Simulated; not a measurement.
A 80-atom cell of Zn on the In site in bixbyite In2O3, charge 0, off equilibrium (a step of a relaxation). Computed with PBE, PAW (plane waves to 420 eV). 2×2×2 Γ-centred k-points, spin-polarised from a moment of 1 μB. The relaxation began from the geometry relaxed at the charge before, with small random moves.

```
80
Lattice="10.290 0.000 0.000 0.000 10.290 0.000 0.000 0.000 10.290" Properties=species:S:1:pos:R:3 pbc="T T T"
Zn    -0.027     2.579     4.850
In    -0.003     2.576     9.937
In    -0.004     7.718     0.355
In     0.000     7.712     5.497
In     0.372    -0.003     7.680
In     0.310     5.124     2.595
In     2.524     0.388     5.166
In     2.544     2.559     2.632
In     2.541     2.583     7.725
In     2.574     4.792     0.011
In     2.595     5.492     5.143
In     2.571     7.724     2.580
In     2.571     7.715     7.711
In     2.564     9.951     0.007
In     4.793     0.014     2.579
In     4.794     5.136     7.715
In     5.144     2.576     0.353
In     5.149     2.575     5.494
In     5.148     7.714     4.793
In     5.147     7.718     9.948
In     5.497     0.006     7.721
In     5.502     5.131     2.579
In     7.718     0.355     0.011
In     7.739     2.601     2.607
In     7.763     2.541     7.682
In     7.765     4.779     5.163
In     7.727     5.492     0.001
In     7.727     7.710     2.575
In     7.726     7.719     7.719
In     7.700     9.978     5.132
In     9.929     0.061     2.608
In     9.931     5.148     7.709
O      1.113     1.635     6.361
O      1.168     3.542     1.191
O      1.130     6.745     3.939
O      1.135     8.710     9.080
O      1.175     1.138     3.546
O      1.214     4.016     8.694
O      1.212     6.283     6.739
O      1.206     9.153     1.590
O      1.588     1.209     9.159
O      1.597     3.950     4.045
O      1.590     6.357     1.143
O      1.587     9.078     6.275
O      3.554     1.210     1.144
O      3.561     3.945     6.281
O      3.559     6.358     9.158
O      3.547     9.089     4.020
O      3.932     1.141     6.735
O      3.933     4.010     1.597
O      3.944     6.292     3.554
O      3.939     9.158     8.698
O      4.013     1.596     3.943
O      4.008     3.547     9.081
O      4.008     6.739     6.352
O      4.005     8.703     1.206
O      6.291     1.597     9.075
O      6.278     3.549     3.944
O      6.282     6.732     1.205
O      6.279     8.700     6.353
O      6.356     1.134     1.599
O      6.354     4.007     6.737
O      6.359     6.277     8.703
O      6.345     9.151     3.550
O      6.733     1.202     6.285
O      6.745     3.928     1.143
O      6.740     6.344     4.011
O      6.736     9.081     9.161
O      8.671     1.215     4.024
O      8.701     3.931     9.163
O      8.705     6.359     6.274
O      8.697     9.088     1.146
O      9.081     1.135     8.702
O      9.107     3.972     3.559
O      9.083     6.280     1.593
O      9.079     9.153     6.734
O      9.132     1.607     1.178
O      9.154     3.520     6.362
O      9.160     6.726     9.074
O      9.153     8.687     3.935
```

Which atoms (counted from 1) feel the largest forces, and how much energy is released by the end of this relaxation?


| atom | Fx | Fy | Fz | size (eV/Å) |
|---|---|---|---|---|
| In6 | 0.79 | 0.01 | -0.05 | 0.79 |
| In31 | -0.28 | -0.57 | -0.39 | 0.75 |
| O37 | 0.25 | 0.27 | 0.54 | 0.65 |
| In24 | -0.16 | -0.50 | -0.33 | 0.62 |
| In5 | -0.42 | 0.16 | 0.42 | 0.61 |
| In8 | 0.07 | 0.45 | -0.39 | 0.60 |
Relaxation lowers the energy by 0.24 eV.
